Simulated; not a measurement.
This concerns the formation energy of V_Pd in Pd (fcc, Fm-3m). Reaction: 31 Pd (fcc) → cell A.

Cell A: a supercell of 32 sites of Pd (fcc, Fm-3m) with one empty Pd site amid 12 Pd; spin state with PBE: run without spin, k-point mesh 5×5×5.
```yaml
crystal:
  lattice:
    - [7.89106, 0.00000, 0.00000]
    - [0.00000, 7.89106, 0.00000]
    - [0.00000, 0.00000, 7.89106]
  atoms:
    - { symbol: Pd, position: [0.00000, 0.24599, 0.24599] }
    - { symbol: Pd, position: [0.24599, 0.00000, 0.24599] }
    - { symbol: Pd, position: [0.24599, 0.24599, 0.00000] }
    - { symbol: Pd, position: [0.00000, 0.00000, 0.50000] }
    - { symbol: Pd, position: [0.00000, 0.24599, 0.75401] }
    - { symbol: Pd, position: [0.24599, 0.00000, 0.75401] }
    - { symbol: Pd, position: [0.24877, 0.24877, 0.50000] }
    - { symbol: Pd, position: [0.00000, 0.50000, 0.00000] }
    - { symbol: Pd, position: [0.00000, 0.75401, 0.24599] }
    - { symbol: Pd, position: [0.24877, 0.50000, 0.24877] }
    - { symbol: Pd, position: [0.24599, 0.75401, 0.00000] }
    - { symbol: Pd, position: [0.00000, 0.50000, 0.50000] }
    - { symbol: Pd, position: [0.00000, 0.75401, 0.75401] }
    - { symbol: Pd, position: [0.24877, 0.50000, 0.75123] }
    - { symbol: Pd, position: [0.24877, 0.75123, 0.50000] }
    - { symbol: Pd, position: [0.50000, 0.00000, 0.00000] }
    - { symbol: Pd, position: [0.50000, 0.24877, 0.24877] }
    - { symbol: Pd, position: [0.75401, 0.00000, 0.24599] }
    - { symbol: Pd, position: [0.75401, 0.24599, 0.00000] }
    - { symbol: Pd, position: [0.50000, 0.00000, 0.50000] }
    - { symbol: Pd, position: [0.50000, 0.24877, 0.75123] }
    - { symbol: Pd, position: [0.75401, 0.00000, 0.75401] }
    - { symbol: Pd, position: [0.75123, 0.24877, 0.50000] }
    - { symbol: Pd, position: [0.50000, 0.50000, 0.00000] }
    - { symbol: Pd, position: [0.50000, 0.75123, 0.24877] }
    - { symbol: Pd, position: [0.75123, 0.50000, 0.24877] }
    - { symbol: Pd, position: [0.75401, 0.75401, 0.00000] }
    - { symbol: Pd, position: [0.50000, 0.50000, 0.50000] }
    - { symbol: Pd, position: [0.50000, 0.75123, 0.75123] }
    - { symbol: Pd, position: [0.75123, 0.50000, 0.75123] }
    - { symbol: Pd, position: [0.75123, 0.75123, 0.50000] }
```

Reference: Pd (fcc, Fm-3m), 32 atoms in the cell, a perfect crystal on lattice vectors that match the other cells', k-point mesh 5×5×5 on the run's own vectors.

Plane-wave PAW calculations with the program, its PAW set soft_1, cutoff 420 eV, 500 eV for r2SCAN. The structures are at rest with PBE, within the held lattices; other levels are single points on them. Neutral cells; Fermi-Dirac smearing of at most 0.10 eV in the solids, energies taken to zero width. The lattices are those relaxed with PBE, so at other levels the solids can be strained, which adds to the spread. Larger cells are relaxed from a start prepared with the learned potential CHGNet, on a coarser mesh till forces fall under 0.03 eV/Å, which some starts already meet. A dispersion term (D3(BJ), or D4 for r2SCAN) was computed beside these levels and is taken off wherever the name lacks it. Nuclei at rest; no vibrational terms. The structures are the rest points that the relaxations reached, not proven lowest. No correction for cell size. Mesh and cell size may move defect energies by 0.1 eV or more. Cell A has symmetry Pm-3m and got no random move, so less symmetric positions, which may lie lower, weren't tried.

Question: What is the computed value (PBE)?

Answer: 1.25 eV, for 31 Pd (fcc) → cell A.

Question: List the value at the remaining levels and say how far they part.

Answer: 
| Method | value (eV) | less PBE |
|---|---|---|
| PBE+D3(BJ) | 1.89 | 0.64 |
| r2SCAN+D4 | 1.54 | 0.29 |

The levels span 0.64 eV, from PBE (1.25) to PBE+D3(BJ) (1.89).
